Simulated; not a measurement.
Si(100)-2x1:H with two SH, 5 layers, surface cell 7.7 x 15.3 Å, 2x1x1 k points. Geometries come from PBE-D3(BJ) (plane waves to 420 eV, PAW). The slab states were run without spin polarisation. No Hubbard U. Static barriers from climbing-image NEB or a saddle search; ends from one prepared geometry each; cell and mesh not converged. The saddle order is not shown.

The reaction: the surface fragment of DMZ exchanges a second ligand with a neighbouring S-H group, starting from the surface left by an earlier step (DMZ exchanges a ligand with a surface S-H group and alkane forms), after CH4 has left.

The k mesh is made denser (doubled along each surface axis, or two more points from three on) for single points on the same geometries. What does that buy, and at what cost?

The barrier goes from 0.94 eV to 0.95 eV and the reaction energy from -1.00 eV to -0.98 eV, for roughly 4 times the cost of a single point.

Here DMZ is dimethylzinc.
